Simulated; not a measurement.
We consider antifluorite Na2O, described by PBEsol-D3(BJ) (plane waves, PAW).

Run with plane-wave cutoff 520 eV, 10×10×10 k mesh, Fermi–Dirac smearing 0.01 eV, scalar-relativistic PAW data made under PBE.

The direct gap at Γ against volume; x = 100 ln(V/13.282 Å³). One gap is withheld.

```json
[
 {"V (Å³/atom)": "12.485", "x": "-6.19", "gap (eV)": "2.459"},
 {"V (Å³/atom)": "12.751", "x": "-4.08", "gap (eV)": "2.367"},
 {"V (Å³/atom)": "13.016", "x": "-2.02", "gap (eV)": "2.280"},
 {"V (Å³/atom)": "13.282", "x": "0.00", "gap (eV)": "2.197"},
 {"V (Å³/atom)": "13.548", "x": "1.98", "gap (eV)": "2.117"},
 {"V (Å³/atom)": "13.813", "x": "3.92", "gap (eV)": "2.040"},
 {"V (Å³/atom)": "14.079", "x": "5.83", "gap (eV)": "?"}
]
```

Problem. Fit a straight line to the rows shown, give the volume deformation potential and predict the withheld gap.

Solution. Means of the 6 rows: x̄ = -1.065, ȳ = 2.2433 eV. Σ(x − x̄)(y − ȳ) = -2.9608 and Σ(x − x̄)² = 71.524, so the slope is -0.0414 eV per unit of x, and dE_g/d ln V = -4.1 eV. At x = 5.83: 2.2433 + (-0.0414) × (5.83 − (-1.065)) = 1.958 eV. The run gives 1.967 eV, 0.009 eV above the line, as the curve bends the same way over all rows.
